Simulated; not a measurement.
Cl on the 1x1 (100) surface of rock-salt ZrC (cut with top plane C + Zr), one in a 1x1 cell, energies for each (11.1 Å²). Energies are against ½ Cl2(g), without zero-point or thermal terms; each row is named by its start.

Host crystal: rock-salt ZrC, a metal or without a clear band gap (PBE).

All values below come from PBE (plane waves to 420 eV, PAW).

Task: Which site binds most strongly?
(A) hollow C-C-Zr-Zr
(B) top Zr
(C) top C

Result: A, hollow C-C-Zr-Zr. Adsorption energies: hollow C-C-Zr-Zr -1.01 eV; top Zr -0.81 eV; top C -0.36 eV.
